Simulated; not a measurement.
The reference is CdTe in the rock salt structure (space group Fm-3m, No. 225; a = 6.024 Å; a model cell; relaxed with 0.1 eV smearing). Axes: x, y, z lie along the cube axes.

Method: Kohn–Sham DFT with the PBE-D3(BJ) functional, run with PAW and 420 eV plane waves, spin-orbit coupling left out.

It is then changed as follows: uniaxial strain ε_zz = +1.30 %, all other strain components held at zero; the atoms relax in the strained cell.

Q: Predict the stress tensor and what it implies for the stiffness.

A: Stress of the strained cell less that of the base (GPa, compression positive):
```
   -0.4     0.0     0.0
    0.0    -0.4     0.0
    0.0     0.0    -1.2
```

Then −Δσ_ii/ε with ε = 0.0130 gives secant stiffness values (nonlinear terms included at this strain): C33 ≈ 95 GPa, C13 ≈ 29 GPa and C23 ≈ 29 GPa.

Stability against distortions was not tested. All final runs are without spin polarisation. This is not the structure that CdTe has at room temperature and ambient pressure.
